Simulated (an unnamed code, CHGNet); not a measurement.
For VSi₂ (P6₂22, No. 180), the machine-learned potential CHGNet-r²SCAN (trained on r²SCAN data) gives:

- lattice parameter a: 4.457 Å
- c axis length: 6.493 Å

What does r²SCAN (unnamed code, plane waves, PAW) give for the same quantities?


- lattice constant a: 4.532 Å (increases by 1.7 %)
- lattice parameter c: 6.328 Å (drops by 2.5 %)

Changes are worked out from the printed values.

Unless a cell is named, each level is at its own relaxed cell (CHGNet-r²SCAN 12.41, r²SCAN 12.51 Å³/atom).

The crystal itself was run without spin with r²SCAN; a magnetic state was not tried in these runs.

The unnamed code's density-functional and Hartree–Fock values are scalar-relativistic unless marked +SOC, with PAW data made under PBE.
